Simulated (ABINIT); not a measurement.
# Input and output of a self-consistent single point for AuAl₂ (I4mm, 3 atoms in the cell) (ABINIT)

Method: PBE, PAW (JTH v2.0 PBE PAW) (plane waves; ABINIT 10.0.3).

The input file:

```
# AuAl2, JTH v2.0 PBE PAW
pp_dirpath "./"
pseudos "Al.GGA_PBE-JTH.xml, Au.GGA_PBE-JTH.xml"
acell 3*1.0
rprim
        -0.0000000000    5.6975242657    5.6975242657
         5.6975242657   -0.0000000000    5.6975242657
         5.6975242657    5.6975242657    0.0000000000
natom 3
ntypat 2
znucl 13 79
typat 1 1 2
xred
         0.2500000000    0.2500000000    0.2500000000
         0.7500000000    0.7500000000    0.7500000000
         0.0082920000    0.0082920000    0.9917080000
ecut 707 eV
pawecutdg 1415 eV
pawxcdev 0
ixc 11
occopt 3
tsmear 0.00367493
nband 14
kptopt 1
ngkpt 5 5 5
nshiftk 1
shiftk 0 0 0
nstep 50
tolvrs 1.0e-12
prtwf 0
prtden 0
prtvol 1
enunit 2
```

Output (repeated stretches shortened):

```
 Symmetries : space group I4 m m (#107); Bravais tI (body-center tetrag.)

 -outvars: echo values of preprocessed input variables --------
            acell      1.0000000000E+00  1.0000000000E+00  1.0000000000E+00 Bohr
             ecut      2.59817731E+01 Hartree
           enunit           2
              ixc          11
         kptrlatt        5    0    0      0    5    0      0    0    5
          kptrlen      4.02875804E+01
            natom           3
            nband          14
            ngfft          40      40      40
          ngfftdg          54      54      54
             nkpt          18
            nstep          50
             nsym           8
           ntypat           2
           occopt           3
        pawecutdg      5.20002954E+01 Hartree
         pawxcdev           0
            rprim     -0.0000000000E+00  5.6975242657E+00  5.6975242657E+00
                       5.6975242657E+00 -0.0000000000E+00  5.6975242657E+00
                       5.6975242657E+00  5.6975242657E+00  0.0000000000E+00
          spgroup         107
           tolvrs      1.00000000E-12
           tsmear      3.67493000E-03 Hartree
            typat      1  1  2
           useylm           1
             xred      2.5000000000E-01  2.5000000000E-01  2.5000000000E-01
                       7.5000000000E-01  7.5000000000E-01  7.5000000000E-01
                       8.2920000000E-03  8.2920000000E-03  9.9170800000E-01
            znucl       13.00000   79.00000

== DATASET  1 ==================================================================

 Exchange-correlation functional for the present dataset will be:
  GGA: Perdew-Burke-Ernzerhof functional - ixc=11
 Citation for XC functional:
  J.P.Perdew, K.Burke, M.Ernzerhof, PRL 77, 3865 (1996)

 Real(R)+Recip(G) space primitive vectors, cartesian coordinates (Bohr,Bohr^-1):
 R(1)=  0.0000000  5.6975243  5.6975243  G(1)= -0.0877574  0.0877574  0.0877574
 R(2)=  5.6975243  0.0000000  5.6975243  G(2)=  0.0877574 -0.0877574  0.0877574
 R(3)=  5.6975243  5.6975243  0.0000000  G(3)=  0.0877574  0.0877574 -0.0877574
 Unit cell volume ucvol=  3.6990359E+02 bohr^3
 Angles (23,13,12)=  6.00000000E+01  6.00000000E+01  6.00000000E+01 degrees

 Coarse grid specifications (used for wave-functions):

 getcut: wavevector=  0.0000  0.0000  0.0000  ngfft=  40  40  40
         ecut(hartree)=     25.982   => boxcut(ratio)=   2.16351

 Fine grid specifications (used for densities):

 getcut: wavevector=  0.0000  0.0000  0.0000  ngfft=  54  54  54
         ecut(hartree)=     52.000   => boxcut(ratio)=   2.06525

   4.74247219E+02                                ecore*ucvol(ha*bohr**3)

_setup2: Arith. and geom. avg. npw (full set) are    2337.768    2337.734

--- !BeginCycle
solver: {iscf: 17, nstep: 50, nline: 4, wfoptalg: 10, }
tolerances: {tolvrs: 1.00E-12, }
...

     iter   Etot(hartree)      deltaE(h)  residm     nres2
 ETOT  1  -38.336309797270    -3.834E+01 7.370E-02 4.173E+01
 ETOT  2  -38.548175346028    -2.119E-01 8.700E-03 3.847E+01
 ETOT  3  -38.404955083723     1.432E-01 5.542E-03 4.533E+00
 ETOT  4  -38.416559981231    -1.160E-02 4.402E-03 3.290E+00
 ETOT  5  -38.414498560105     2.061E-03 1.023E-03 1.905E+00
 ETOT  6  -38.415759497771    -1.261E-03 6.248E-04 1.263E+00
   [... 23 lines left out ...]
 ETOT 30  -38.415604237058    -1.134E-11 2.061E-06 1.415E-08
 ETOT 31  -38.415604237047     1.115E-11 8.713E-07 6.368E-09
 ETOT 32  -38.415604237041     6.253E-12 1.331E-06 7.717E-10
 ETOT 33  -38.415604237042    -9.877E-13 5.678E-07 3.333E-12
 ETOT 34  -38.415604237042    -2.487E-13 8.730E-07 4.900E-13

 At SCF step   34       nres2   =  4.90E-13 < tolvrs=  1.00E-12 =>converged.

 Cartesian components of stress tensor (hartree/bohr^3)
  sigma(1 1)= -5.11306015E-05  sigma(3 2)=  0.00000000E+00
  sigma(2 2)= -5.11306015E-05  sigma(3 1)=  0.00000000E+00
  sigma(3 3)= -4.80719744E-05  sigma(2 1)=  0.00000000E+00

 ----iterations are completed or convergence reached----

 reduced coordinates (array xred) for    3 atoms
       0.250000000000      0.250000000000      0.250000000000
       0.750000000000      0.750000000000      0.750000000000
       0.008292000000      0.008292000000      0.991708000000
 cartesian forces (eV/Angstrom) at end:
    1      0.00000000000000    -0.00000000000000     0.19822714291305
    2      0.00000000000000    -0.00000000000000     0.19822714291305
    3     -0.00000000000000     0.00000000000000    -0.39645428582609
 frms,max,avg= 1.6185178E-01 3.9645429E-01   0.000E+00  0.000E+00 -1.952E-04 e/A
 length scales=  1.000000000000  1.000000000000  1.000000000000 bohr
              =  0.529177208590  0.529177208590  0.529177208590 angstroms
 Fermi (or HOMO) energy (hartree) =   0.27929   Average Vxc (hartree)=  -0.36702
 Eigenvalues (hartree) for nkpt=  18  k points:
 kpt#   1, nband= 14, wtk=  0.00800, kpt=  0.0000  0.0000  0.0000 (reduced coord)
  -0.10544    0.03865    0.03884    0.03884    0.07319    0.07327    0.35825    0.38666
   0.38666    0.38724    0.41957    0.41961    0.41961    0.48959
      occupation numbers for kpt#   1
   2.00000    2.00000    2.00000    2.00000    2.00000    2.00000    0.00000    0.00000
   0.00000    0.00000    0.00000    0.00000    0.00000    0.00000
 prteigrs : prtvol=0 or 1, do not print more k-points.

 Fermi (or HOMO) energy (eV) =   7.59974   Average Vxc (eV)=  -9.98710
 Eigenvalues (   eV  ) for nkpt=  18  k points:
 kpt#   1, nband= 14, wtk=  0.00800, kpt=  0.0000  0.0000  0.0000 (reduced coord)
  -2.86906    1.05179    1.05688    1.05688    1.99147    1.99388    9.74849   10.52152
  10.52152   10.53742   11.41713   11.41829   11.41829   13.32255
 prteigrs : prtvol=0 or 1, do not print more k-points.

--- !EnergyTerms
comment             : Components of total free energy in Hartree
kinetic             :  1.01208404421302E+01
hartree             :  8.72815723353401E+00
xc                  : -5.18925138991567E+00
Ewald energy        : -3.34658774657216E+01
psp_core            :  1.28208331081917E+00
local_psp           : -2.41095040942858E+01
spherical_terms     :  4.21873533627647E+00
internal            : -3.84148166271632E+01
'-kT*entropy'       : -7.87579184663582E-04
total_energy        : -3.84156042063479E+01
total_energy_eV     : -1.04534175227276E+03
...

-Cartesian components of stress tensor (GPa)         [Pressure=  1.4743E+00 GPa]
- sigma(1 1)= -1.50431398E+00  sigma(3 2)=  0.00000000E+00
- sigma(2 2)= -1.50431398E+00  sigma(3 1)=  0.00000000E+00
- sigma(3 3)= -1.41432608E+00  sigma(2 1)=  0.00000000E+00

 Calculation completed.
```

The run converged in 34 iterations.

The starting cell has typed, rounded lattice constants, without a prior relaxation at this level. Its lattice was rescaled by up to half a per cent. One atom was moved a little off its site on purpose.

Cost on one core of a shared machine: roughly 80 s.
